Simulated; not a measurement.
Hypothetical fluorite ZrSe2: Zr interstitial (started 2.54 Å from the nearest host atom), symmetric start

Consider a 12-atom supercell of ZrSe$_{2}$ in the fluorite structure (space group Fm-3m, No. 225; a = 6.5075 Å; a hypothetical phase, not in the database extracts checked) at its relaxed geometry.

The change: one Zr atom is added in an open site, starting 2.54 Å from the nearest host atom, atoms relaxed at fixed cell.

Calculations: PBEsol/PAW, scalar-relativistic without spin-orbit coupling. k-mesh 5×5×5 (Γ-centred); smearing 0.05 eV (Fermi–Dirac).

| quantity | base | changed | shift |
|---|---|---|---|
| pressure | -0.1 GPa | 2.1 GPa | +2.26 GPa |
| final site of the added atom | – | 8 Se at 2.80 Å (cubic) | – |

Final structure:

```xyz
13
Lattice="-6.5075 0.0000 0.0000 0.0000 0.0000 6.5075 0.0000 6.5075 0.0000" Properties=species:S:1:pos:R:3 pbc="T T T"
Zr     0.0000     0.0150     0.0000
Zr    -3.2538     3.2002     0.0000
Zr    -3.2538    -0.2303     3.2538
Zr     0.0000     3.2002     3.2538
Se    -4.8808     1.6172     1.6267
Se    -1.6021     4.8465     1.6021
Se    -1.6267     1.6172     4.8808
Se    -4.9055     4.8465     4.9055
Se    -1.6021     4.8465     4.9055
Se    -4.8808     1.6172     4.8808
Se    -4.9055     4.8465     1.6021
Se    -1.6267     1.6172     1.6267
Zr     0.0000     3.2092     0.0000
```

Cost of the whole job for the changed cell (relaxation, final SCF and bands): around 7 core-minutes (rough).

The cell is small, so the values are those of an ordered compound at a high defect concentration; dilute-limit values will differ. The defect started on the symmetric site and kept its symmetry, so it may sit on a saddle. All final runs are without spin polarisation. Zr5Se8 has a high density of states at the Fermi level and may be magnetic at this level. The defect cell is not spin-polarised.
